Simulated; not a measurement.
Cell and atoms of liquid or glassy (it is in mid-quench) Si$_{30}$N$_{40}$W: The frame is taken from the quench, at a set temperature of 2392 K (mean kinetic temperature of the ramp that ends there 2460 K), run with the CHGNet potential and a short-range wall. N atoms were pushed apart under 1.9 Å during the dynamics, to hinder bonds among them. The volume is set by the preparation, not predicted. It is a model cell: composition and starting density were chosen by hand, and all elements were melted together. Formal charges leave 6 electrons over. Levels lie close to the Fermi energy in this frame, and no moments were tried. The stretch lasted under a few ps.

```yaml
crystal:
  lattice:
    - [9.30528, 0.00000, 0.00000]
    - [0.00000, 9.30528, 0.00000]
    - [0.00000, 0.00000, 9.30528]
  atoms:
    - { symbol: Si, position: [0.03516, 0.03111, 0.89638] }
    - { symbol: Si, position: [0.28221, 0.14910, 0.94600] }
    - { symbol: Si, position: [0.17123, 0.23040, 0.31835] }
    - { symbol: Si, position: [0.93737, 0.48005, 0.80001] }
    - { symbol: Si, position: [0.60744, 0.32935, 0.67110] }
    - { symbol: Si, position: [0.09276, 0.26666, 0.71139] }
    - { symbol: Si, position: [0.52468, 0.09145, 0.49021] }
    - { symbol: Si, position: [0.77688, 0.13443, 0.88578] }
    - { symbol: Si, position: [0.57424, 0.31190, 0.01830] }
    - { symbol: Si, position: [0.57740, 0.54306, 0.93076] }
    - { symbol: Si, position: [0.22099, 0.54129, 0.79535] }
    - { symbol: Si, position: [0.04121, 0.80880, 0.53121] }
    - { symbol: Si, position: [0.75943, 0.76428, 0.16185] }
    - { symbol: Si, position: [0.53642, 0.81735, 0.42001] }
    - { symbol: Si, position: [0.29643, 0.75690, 0.25486] }
    - { symbol: Si, position: [0.41053, 0.02743, 0.19505] }
    - { symbol: Si, position: [0.77172, 0.61228, 0.53584] }
    - { symbol: Si, position: [0.04523, 0.73481, 0.98174] }
    - { symbol: Si, position: [0.27477, 0.95592, 0.72539] }
    - { symbol: Si, position: [0.08106, 0.32010, 0.02558] }
    - { symbol: Si, position: [0.78234, 0.13673, 0.21310] }
    - { symbol: Si, position: [0.04206, 0.01331, 0.33793] }
    - { symbol: Si, position: [0.38289, 0.79343, 0.95834] }
    - { symbol: Si, position: [0.33476, 0.40293, 0.52382] }
    - { symbol: Si, position: [0.30706, 0.46832, 0.18150] }
    - { symbol: Si, position: [0.58476, 0.51012, 0.27556] }
    - { symbol: Si, position: [0.77346, 0.78467, 0.83128] }
    - { symbol: Si, position: [0.80276, 0.97791, 0.61585] }
    - { symbol: Si, position: [0.33235, 0.73029, 0.55308] }
    - { symbol: Si, position: [0.01977, 0.63212, 0.27864] }
    - { symbol: N, position: [0.61411, 0.70682, 0.28163] }
    - { symbol: N, position: [0.23889, 0.05597, 0.29707] }
    - { symbol: N, position: [0.35203, 0.95337, 0.88704] }
    - { symbol: N, position: [0.97163, 0.62208, 0.49556] }
    - { symbol: N, position: [0.50815, 0.47277, 0.09954] }
    - { symbol: N, position: [0.81628, 0.93617, 0.21397] }
    - { symbol: N, position: [0.36099, 0.60542, 0.91014] }
    - { symbol: N, position: [0.74546, 0.95833, 0.79586] }
    - { symbol: N, position: [0.32018, 0.55541, 0.62954] }
    - { symbol: N, position: [0.20469, 0.62425, 0.18189] }
    - { symbol: N, position: [0.80442, 0.62818, 0.73135] }
    - { symbol: N, position: [0.97918, 0.96459, 0.54070] }
    - { symbol: N, position: [0.40734, 0.71476, 0.38956] }
    - { symbol: N, position: [0.60897, 0.36706, 0.84625] }
    - { symbol: N, position: [0.67529, 0.71981, 0.96747] }
    - { symbol: N, position: [0.06223, 0.61928, 0.83435] }
    - { symbol: N, position: [0.72146, 0.12329, 0.54033] }
    - { symbol: N, position: [0.18185, 0.78908, 0.65742] }
    - { symbol: N, position: [0.68147, 0.79816, 0.53428] }
    - { symbol: N, position: [0.68894, 0.44726, 0.50521] }
    - { symbol: N, position: [0.15529, 0.35481, 0.19384] }
    - { symbol: N, position: [0.91787, 0.39882, 0.96733] }
    - { symbol: N, position: [0.39995, 0.45758, 0.32959] }
    - { symbol: N, position: [0.39416, 0.85430, 0.14714] }
    - { symbol: N, position: [0.52416, 0.99309, 0.34267] }
    - { symbol: N, position: [0.92771, 0.68797, 0.14861] }
    - { symbol: N, position: [0.12517, 0.78831, 0.33734] }
    - { symbol: N, position: [0.17151, 0.10248, 0.76457] }
    - { symbol: N, position: [0.18082, 0.37248, 0.87467] }
    - { symbol: N, position: [0.18120, 0.28885, 0.51786] }
    - { symbol: N, position: [0.92483, 0.18336, 0.81533] }
    - { symbol: N, position: [0.43397, 0.19148, 0.08081] }
    - { symbol: N, position: [0.42010, 0.95369, 0.58060] }
    - { symbol: N, position: [0.71713, 0.19734, 0.04057] }
    - { symbol: N, position: [0.08896, 0.13269, 0.03181] }
    - { symbol: N, position: [0.93786, 0.16267, 0.34486] }
    - { symbol: N, position: [0.68527, 0.27302, 0.29520] }
    - { symbol: N, position: [0.92798, 0.84760, 0.90126] }
    - { symbol: N, position: [0.94979, 0.37177, 0.65677] }
    - { symbol: N, position: [0.47607, 0.27400, 0.57037] }
    - { symbol: W, position: [0.84108, 0.28851, 0.45441] }
```

Computed with PBE, scalar-relativistic without spin-orbit coupling (plane waves to 420 eV, PAW). Sampling: the zone centre alone; Fermi-Dirac width 0.1 eV; no spin polarisation. One k-point is coarse where levels lie close to the Fermi energy, as here: forces can move by some tenths of an eV/Å on a denser mesh.

**Question.** What static pressure (without the ions' kinetic part) does the frame have on this sampling and cutoff?

**Answer.** 1.28 GPa

**Question.** What forces act on the atoms?

**Answer.** 
| atom | Fx | Fy | Fz |
|---|---|---|---|
| Si1 | -3.91 | -1.64 | -2.36 |
| Si2 | 1.29 | -0.89 | 0.32 |
| Si3 | 0.52 | -0.82 | 4.18 |
| Si4 | -2.80 | 3.22 | 2.24 |
| Si5 | 3.42 | 0.46 | -2.62 |
| Si6 | -1.27 | -0.63 | -1.27 |
| Si7 | 0.25 | 1.98 | 3.92 |
| Si8 | -1.95 | -2.33 | -2.04 |
| Si9 | -0.99 | -4.75 | 3.03 |
| Si10 | -1.38 | 5.16 | -0.72 |
| Si11 | 2.06 | 1.53 | 1.53 |
| Si12 | 3.33 | -7.53 | -1.53 |
| Si13 | -1.36 | 1.18 | -0.04 |
| Si14 | 7.60 | 4.01 | -0.40 |
| Si15 | -3.39 | 0.48 | 1.77 |
| Si16 | 0.12 | 2.08 | 2.02 |
| Si17 | 1.60 | 2.77 | 2.89 |
| Si18 | 1.35 | -0.22 | 0.95 |
| Si19 | 2.00 | -1.64 | -4.99 |
| Si20 | -4.77 | 2.02 | -0.97 |
| Si21 | -1.08 | -2.34 | -0.60 |
| Si22 | 0.23 | -5.30 | -0.15 |
| Si23 | -1.32 | -1.91 | 2.46 |
| Si24 | 1.00 | -1.82 | -2.66 |
| Si25 | -1.37 | 0.61 | -1.08 |
| Si26 | -0.57 | -0.77 | 2.46 |
| Si27 | 0.47 | -1.77 | -0.82 |
| Si28 | -1.35 | -1.39 | -0.78 |
| Si29 | -2.03 | -0.03 | 2.86 |
| Si30 | 4.34 | 0.37 | 4.77 |
| N31 | 3.96 | -2.62 | -3.31 |
| N32 | -1.41 | 2.18 | -0.05 |
| N33 | 0.21 | 1.65 | 0.18 |
| N34 | -2.00 | 1.61 | -2.72 |
| N35 | 1.93 | -0.77 | -1.82 |
| N36 | 0.27 | 3.39 | 0.02 |
| N37 | 2.65 | 3.00 | 0.16 |
| N38 | -2.47 | 4.06 | -2.51 |
| N39 | -0.17 | -1.21 | -0.43 |
| N40 | -0.41 | -3.76 | -1.57 |
| N41 | -0.76 | -1.23 | -0.47 |
| N42 | -2.83 | 3.84 | -0.33 |
| N43 | -6.03 | -2.07 | 2.67 |
| N44 | -1.28 | 2.49 | 1.14 |
| N45 | -2.72 | -2.03 | 3.01 |
| N46 | 0.95 | -1.52 | 0.20 |
| N47 | -1.46 | 1.09 | 0.07 |
| N48 | 2.22 | 2.84 | -0.70 |
| N49 | 1.66 | -0.38 | 1.01 |
| N50 | -0.41 | 1.75 | 1.05 |
| N51 | 0.59 | 0.92 | -1.41 |
| N52 | 1.28 | 0.68 | 0.99 |
| N53 | 1.28 | -1.94 | 4.39 |
| N54 | 0.56 | -0.39 | -4.80 |
| N55 | 0.06 | 0.76 | -3.08 |
| N56 | -2.31 | 0.09 | -4.22 |
| N57 | -1.31 | 3.75 | 2.69 |
| N58 | 0.74 | -0.73 | 0.56 |
| N59 | 2.35 | -2.60 | -2.52 |
| N60 | 1.03 | 0.61 | -1.47 |
| N61 | 3.44 | -3.07 | -1.07 |
| N62 | -2.58 | -2.13 | -0.85 |
| N63 | -1.69 | -0.44 | 1.95 |
| N64 | 0.47 | -1.28 | 1.30 |
| N65 | 3.51 | 0.35 | 1.28 |
| N66 | 3.58 | -1.22 | -4.82 |
| N67 | 1.53 | 0.54 | 1.16 |
| N68 | 4.01 | 2.84 | 1.35 |
| N69 | -0.30 | -0.28 | -2.47 |
| N70 | -3.26 | -1.61 | -1.33 |
| W71 | -4.90 | 2.71 | 4.44 |
(forces in eV/Å)
